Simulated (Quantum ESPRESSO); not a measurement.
Quantum ESPRESSO run on CuCl (F-43m, 2 atoms in the cell): self-consistent single point

Method: PBE, PseudoDojo standard norm-conserving (PBE) pseudopotentials (plane waves; Quantum ESPRESSO 7.5).

Input:

```fortran
&control
  calculation = 'scf'
  outdir = './tmp'
  pseudo_dir = './'
  tprnfor = .true.
  tstress = .true.
/
&system
  ibrav = 0
  nat = 2
  ntyp = 2
  ecutwfc = 95
  occupations = 'smearing'
  smearing = 'gaussian'
  degauss = 0.00147
/
&electrons
  conv_thr = 1.0e-11
  mixing_beta = 0.4
/
ATOMIC_SPECIES
Cu    63.5460  Cu.upf
Cl    35.4500  Cl.upf
ATOMIC_POSITIONS crystal
Cu    0.0000000000    0.0000000000    0.0000000000
Cl    0.2500000000    0.2500000000    0.2500000000
K_POINTS automatic
7 7 7  1 1 1
CELL_PARAMETERS bohr
   0.0000000000     5.0498584310     5.0498584310
   5.0498584310     0.0000000000     5.0498584310
   5.0498584310     5.0498584310     0.0000000000
```

The program printed (abridged):

```
     Message from routine setup:
     using ibrav=0 with symmetry is DISCOURAGED, use correct ibrav instead
     G-vector sticks info
     --------------------
     sticks:   dense  smooth     PW     G-vecs:    dense   smooth      PW
     Sum        1345    1345    397                32311    32311    5209

     bravais-lattice index     =            0
     lattice parameter (alat)  =       7.1416  a.u.
     unit-cell volume          =     257.5536 (a.u.)^3
     number of atoms/cell      =            2
     number of atomic types    =            2
     number of electrons       =        26.00
     number of Kohn-Sham states=           17
     kinetic-energy cutoff     =      95.0000  Ry
     charge density cutoff     =     380.0000  Ry
     scf convergence threshold =      1.0E-11
     mixing beta               =       0.4000
     number of iterations used =            8  plain     mixing
     Exchange-correlation= PBE
                           (   1   4   3   4   0   0   0)

     crystal axes: (cart. coord. in units of alat)
               a(1) = (   0.000000   0.707107   0.707107 )
               a(2) = (   0.707107   0.000000   0.707107 )
               a(3) = (   0.707107   0.707107   0.000000 )

     reciprocal axes: (cart. coord. in units 2 pi/alat)
               b(1) = ( -0.707107  0.707107  0.707107 )
               b(2) = (  0.707107 -0.707107  0.707107 )
               b(3) = (  0.707107  0.707107 -0.707107 )

     ./Cu.upf
     Pseudo is Norm-conserving + core correction, Zval = 19.0
     Using radial grid of 1492 points,  6 beta functions with:

     ./Cl.upf
     Pseudo is Norm-conserving + core correction, Zval =  7.0
     Using radial grid of 1028 points,  6 beta functions with:

     atomic species   valence    mass     pseudopotential
     Cu               19.00    63.54600     Cu( 1.00)
     Cl                7.00    35.45000     Cl( 1.00)

     24 Sym. Ops. (no inversion) found

   Cartesian axes

     site n.     atom                  positions (alat units)
         1        Cu     tau(   1) = (   0.0000000   0.0000000   0.0000000  )
         2        Cl     tau(   2) = (   0.3535534   0.3535534   0.3535534  )

     number of k points=    44  Gaussian smearing, width (Ry)=  0.0015
                       cart. coord. in units 2pi/alat
        k(    1) = (   0.0505076   0.0505076   0.0505076), wk =   0.0116618
        k(    2) = (   0.1515229   0.1515229  -0.0505076), wk =   0.0349854
        k(    3) = (   0.2525381   0.2525381  -0.1515229), wk =   0.0349854
   [... 41 lines left out ...]

     Dense  grid:    32311 G-vectors     FFT dimensions: (  45,  45,  45)

     Initial potential from superposition of free atoms

     starting charge      25.9997, renormalised to      26.0000

     Self-consistent Calculation

     iteration #  1     ecut=    95.00 Ry     beta= 0.40
     Davidson diagonalization with overlap
     ethr =  1.00E-02,  avg # of iterations =  5.2

     Threshold (ethr) on eigenvalues was too large:
     Diagonalizing with lowered threshold

     Davidson diagonalization with overlap
     ethr =  2.49E-04,  avg # of iterations =  2.2

     total energy              =    -412.05158005 Ry
     estimated scf accuracy    <       0.06702115 Ry

     iteration #  2     ecut=    95.00 Ry     beta= 0.40
     Davidson diagonalization with overlap
     ethr =  2.58E-04,  avg # of iterations =  2.0

     total energy              =    -412.07111168 Ry
     estimated scf accuracy    <       0.01826045 Ry

     iteration #  3     ecut=    95.00 Ry     beta= 0.40
     Davidson diagonalization with overlap
     ethr =  7.02E-05,  avg # of iterations =  2.0

     total energy              =    -412.07321160 Ry
     estimated scf accuracy    <       0.00141820 Ry

   [... 8 blocks of this kind left out ...]

     iteration # 12     ecut=    95.00 Ry     beta= 0.40
     Davidson diagonalization with overlap
     ethr =  1.66E-12,  avg # of iterations =  2.2

     total energy              =    -412.07343751 Ry
     estimated scf accuracy    <          6.8E-11 Ry

     iteration # 13     ecut=    95.00 Ry     beta= 0.40
     Davidson diagonalization with overlap
     ethr =  2.61E-13,  avg # of iterations =  2.0

     End of self-consistent calculation

          k = 0.0505 0.0505 0.0505 (  3999 PWs)   bands (ev):

  -103.0996 -60.5423 -60.5423 -60.5423  -9.1340   2.8664   2.9763   2.9763
     6.4742   6.4742   7.9097   8.0627   8.0627   8.9689  14.5955  14.7941
    14.7941

          k = 0.1515 0.1515-0.0505 (  4015 PWs)   bands (ev):

  -103.0996 -60.5425 -60.5423 -60.5423  -9.0232   2.4219   2.9399   2.9999
     6.4355   6.4901   7.5166   7.8009   7.9901   9.8708  14.1734  15.0696
    15.1247

   [... 42 blocks of this kind left out ...]

     the Fermi energy is     8.4528 ev

!    total energy              =    -412.07343751 Ry
     estimated scf accuracy    <          3.3E-12 Ry
     smearing contrib. (-TS)   =      -0.00000000 Ry
     internal energy E=F+TS    =    -412.07343751 Ry

     The total energy is F=E-TS. E is the sum of the following terms:
     one-electron contribution =    -317.42394601 Ry
     hartree contribution      =     168.36665854 Ry
     xc contribution           =     -55.77188299 Ry
     ewald contribution        =    -207.24426704 Ry

     convergence has been achieved in  13 iterations

     Forces acting on atoms (cartesian axes, Ry/au):

     atom    1 type  1   force =     0.00000000   -0.00000000    0.00000000
     atom    2 type  2   force =    -0.00000000   -0.00000000   -0.00000000

     Total force =     0.000000     Total SCF correction =     0.000000

          total   stress  (Ry/bohr**3)                   (kbar)     P=       24.19
   0.00016441   0.00000000   0.00000000           24.19        0.00        0.00
   0.00000000   0.00016441   0.00000000            0.00       24.19        0.00
   0.00000000   0.00000000   0.00016441            0.00        0.00       24.19

   JOB DONE.
```

The run converged in 13 iterations.

The starting cell has typed, rounded lattice constants, without a prior relaxation at this level. Its lattice was rescaled by a random factor within 2.5 % of one.

Cost on one core of a shared machine: roughly 40 s.
